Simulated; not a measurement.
Starting geometry of a relaxation of a model of amorphous In9Ga9Zn9O37Ag2, as a machine-learned potential (CHGNet) left it. It is a model cell: composition and starting density were chosen by hand, and all elements were melted together.

```yaml
crystal:
  lattice:
    - [9.44433, 0.00000, 0.00000]
    - [0.00000, 9.44433, 0.00000]
    - [0.00000, 0.00000, 9.44433]
  atoms:
    - { symbol: In, position: [0.33699, 0.48433, 0.80469] }
    - { symbol: In, position: [0.94996, 0.67271, 0.89286] }
    - { symbol: In, position: [0.60183, 0.16160, 0.69079] }
    - { symbol: In, position: [0.82834, 0.69868, 0.57221] }
    - { symbol: In, position: [0.05173, 0.13550, 0.37644] }
    - { symbol: In, position: [0.47749, 0.83863, 0.62270] }
    - { symbol: In, position: [0.37423, 0.54365, 0.43176] }
    - { symbol: In, position: [0.53003, 0.42761, 0.10741] }
    - { symbol: In, position: [0.70975, 0.13003, 0.18000] }
    - { symbol: Ga, position: [0.75448, 0.34752, 0.46992] }
    - { symbol: Ga, position: [0.04074, 0.02918, 0.04319] }
    - { symbol: Ga, position: [0.22591, 0.84332, 0.89897] }
    - { symbol: Ga, position: [0.74641, 0.94315, 0.85585] }
    - { symbol: Ga, position: [0.92009, 0.85330, 0.29015] }
    - { symbol: Ga, position: [0.45611, 0.12775, 0.35879] }
    - { symbol: Ga, position: [0.20098, 0.58865, 0.08923] }
    - { symbol: Ga, position: [0.01451, 0.37745, 0.67876] }
    - { symbol: Ga, position: [0.59979, 0.78262, 0.30533] }
    - { symbol: Zn, position: [0.81281, 0.54589, 0.20392] }
    - { symbol: Zn, position: [0.29268, 0.22107, 0.59884] }
    - { symbol: Zn, position: [0.99727, 0.07068, 0.73428] }
    - { symbol: Zn, position: [0.64374, 0.52542, 0.75252] }
    - { symbol: Zn, position: [0.40698, 0.12583, 0.93983] }
    - { symbol: Zn, position: [0.17607, 0.86097, 0.54335] }
    - { symbol: Zn, position: [0.28190, 0.87130, 0.24423] }
    - { symbol: Zn, position: [0.25916, 0.26759, 0.18694] }
    - { symbol: Zn, position: [0.94476, 0.33617, 0.01591] }
    - { symbol: O, position: [0.63738, 0.23050, 0.37078] }
    - { symbol: O, position: [0.75289, 0.74820, 0.80050] }
    - { symbol: O, position: [0.01944, 0.88779, 0.86940] }
    - { symbol: O, position: [0.99842, 0.25952, 0.83215] }
    - { symbol: O, position: [0.46952, 0.59071, 0.63449] }
    - { symbol: O, position: [0.52836, 0.59588, 0.26626] }
    - { symbol: O, position: [0.99475, 0.79504, 0.46652] }
    - { symbol: O, position: [0.98542, 0.54066, 0.07245] }
    - { symbol: O, position: [0.35169, 0.31571, 0.38862] }
    - { symbol: O, position: [0.29923, 0.41717, 0.04518] }
    - { symbol: O, position: [0.65564, 0.80780, 0.49463] }
    - { symbol: O, position: [0.53161, 0.54092, 0.91815] }
    - { symbol: O, position: [0.75469, 0.36161, 0.11336] }
    - { symbol: O, position: [0.69364, 0.35604, 0.65556] }
    - { symbol: O, position: [0.41357, 0.26261, 0.77755] }
    - { symbol: O, position: [0.05072, 0.20698, 0.15015] }
    - { symbol: O, position: [0.28368, 0.83248, 0.71597] }
    - { symbol: O, position: [0.86077, 0.03720, 0.32704] }
    - { symbol: O, position: [0.07022, 0.87865, 0.17063] }
    - { symbol: O, position: [0.79519, 0.04226, 0.69417] }
    - { symbol: O, position: [0.45565, 0.06643, 0.55032] }
    - { symbol: O, position: [0.20193, 0.41681, 0.63494] }
    - { symbol: O, position: [0.91447, 0.54483, 0.71216] }
    - { symbol: O, position: [0.31321, 0.76630, 0.06804] }
    - { symbol: O, position: [0.54525, 0.96606, 0.25013] }
    - { symbol: O, position: [0.34568, 0.78844, 0.43172] }
    - { symbol: O, position: [0.26609, 0.07736, 0.29484] }
    - { symbol: O, position: [0.17420, 0.62929, 0.88547] }
    - { symbol: O, position: [0.94742, 0.29702, 0.50385] }
    - { symbol: O, position: [0.49331, 0.20640, 0.11298] }
    - { symbol: O, position: [0.13484, 0.07363, 0.57810] }
    - { symbol: O, position: [0.82925, 0.03371, 0.01378] }
    - { symbol: O, position: [0.54873, 0.98125, 0.83874] }
    - { symbol: O, position: [0.22507, 0.03761, 0.95759] }
    - { symbol: O, position: [0.20986, 0.58115, 0.28386] }
    - { symbol: O, position: [0.77430, 0.75157, 0.20596] }
    - { symbol: O, position: [0.79548, 0.53076, 0.41509] }
    - { symbol: Ag, position: [0.54670, 0.77015, 0.00518] }
    - { symbol: Ag, position: [0.03775, 0.49586, 0.38762] }
```

Level of theory: PBE, scalar-relativistic without spin-orbit coupling (plane waves to 420 eV, PAW). Sampling: the zone centre alone; Fermi-Dirac width 0.02 eV; no spin polarisation. The cell may change its shape at fixed volume.

Bonds are counted up to In-In 3.12 Å, In-Ga 2.90 Å, In-Zn 2.90 Å, In-O 2.76 Å, In-Ag 3.16 Å, Ga-Ga 2.68 Å, Ga-Zn 2.68 Å, Ga-O 2.54 Å, Ga-Ag 2.94 Å, Zn-Zn 2.68 Å, Zn-O 2.38 Å, Zn-Ag 2.94 Å, O-O 1.58 Å, O-Ag 2.53 Å, Ag-Ag 3.19 Å. Two cations that share two anions don't count as bonded, nor two that share one unless they lie closer than In-In 3.04 Å, In-Ga 2.82 Å, In-Zn 2.82 Å, In-Ag 3.07 Å, Ga-Ga 2.61 Å, Ga-Zn 2.61 Å, Ga-Ag 2.86 Å, Zn-Zn 2.61 Å, Zn-Ag 2.86 Å, Ag-Ag 3.10 Å.

**Question.** What does the relaxation do?

**Answer.** The energy falls by 22 meV/atom in 32 steps, and the largest force component goes from 0.41 to 0.024 eV/Å. Self-consistency was reached. Stress components of up to 3.4 GPa stay. Mean coordination at one set of cut-offs (metal atoms count anions alone where O, N, F or Cl are present): In 5.33 to 5.56, Ga 4.56 to 4.44, Zn 4.00 to 4.00, O 3.51 to 3.54, Ag 2.50 to 2.50.

**Question.** How do the atoms move (Å, apart from the cell's own change and a common shift)?

**Answer.** 
| atom | dx | dy | dz |
|---|---|---|---|
| O36 | 0.66 | 0.33 | -0.56 |
| Zn26 | -0.18 | -0.44 | -0.78 |
| Zn20 | -0.04 | -0.47 | 0.44 |
| O50 | 0.49 | 0.25 | -0.28 |
| O28 | 0.16 | -0.18 | 0.44 |
| Ga11 | -0.44 | -0.16 | 0.06 |
| Zn23 | 0.36 | -0.14 | -0.10 |
| In3 | 0.10 | 0.08 | -0.35 |
| O61 | 0.33 | 0.18 | -0.02 |
| O49 | 0.14 | -0.33 | 0.04 |
| Ag66 | 0.20 | -0.26 | -0.08 |
| O41 | 0.20 | 0.17 | 0.16 |
| Ag65 | -0.25 | 0.13 | 0.08 |
| O42 | 0.28 | -0.07 | -0.01 |
| O60 | 0.01 | -0.23 | -0.16 |
| O59 | -0.23 | -0.15 | 0.06 |
| O57 | 0.26 | -0.10 | -0.05 |
| Zn24 | -0.19 | -0.17 | 0.12 |
| O33 | -0.14 | 0.23 | -0.04 |
| Zn27 | -0.26 | -0.02 | -0.08 |
| O53 | -0.25 | 0.03 | 0.09 |
| In8 | -0.14 | -0.04 | 0.21 |
| O43 | -0.12 | -0.07 | -0.20 |
| Zn22 | -0.15 | 0.13 | 0.13 |
| Zn21 | -0.18 | 0.04 | -0.15 |
| O29 | 0.09 | -0.20 | 0.07 |
| In5 | 0.15 | 0.14 | -0.10 |
| O38 | -0.15 | 0.02 | 0.17 |
| O45 | 0.18 | 0.13 | -0.01 |
| O54 | -0.01 | 0.20 | -0.08 |
| Ga17 | 0.20 | 0.07 | 0.00 |
| O44 | -0.07 | 0.19 | 0.07 |
| Ga15 | -0.03 | 0.17 | -0.12 |
| O64 | -0.17 | 0.10 | -0.05 |
| Ga10 | 0.09 | 0.13 | 0.12 |
| O48 | -0.13 | 0.07 | -0.11 |
| In9 | 0.00 | -0.01 | 0.18 |
| O51 | -0.13 | 0.02 | 0.12 |
| Ga13 | -0.13 | -0.12 | -0.04 |
| In6 | -0.18 | 0.03 | 0.00 |
| Zn25 | -0.11 | 0.06 | 0.12 |
| O39 | -0.04 | 0.00 | 0.17 |
| O56 | 0.06 | 0.14 | -0.06 |
| O34 | -0.11 | -0.09 | 0.08 |
| In7 | 0.02 | 0.13 | -0.10 |
| In2 | 0.15 | -0.01 | -0.05 |
| O58 | -0.15 | -0.05 | -0.03 |
| O30 | 0.08 | 0.12 | 0.05 |
| O32 | -0.12 | 0.03 | 0.08 |
| Ga12 | 0.02 | 0.10 | 0.10 |
| O62 | -0.14 | 0.02 | 0.01 |
| Ga18 | 0.11 | 0.05 | 0.07 |
| O40 | 0.01 | -0.05 | 0.13 |
| O46 | -0.08 | -0.03 | 0.09 |
| O37 | 0.00 | -0.09 | -0.08 |
| In1 | 0.08 | -0.07 | 0.04 |
| O31 | -0.06 | 0.07 | -0.06 |
| O47 | -0.07 | -0.06 | 0.05 |
| Zn19 | 0.11 | 0.00 | 0.01 |
| In4 | -0.10 | 0.03 | 0.02 |
| O63 | -0.01 | 0.06 | 0.08 |
| Ga14 | 0.01 | 0.00 | 0.09 |
| Ga16 | -0.03 | -0.07 | -0.02 |
| O52 | 0.02 | 0.04 | 0.06 |
| O35 | -0.02 | 0.03 | -0.04 |
| O55 | 0.05 | -0.02 | -0.02 |
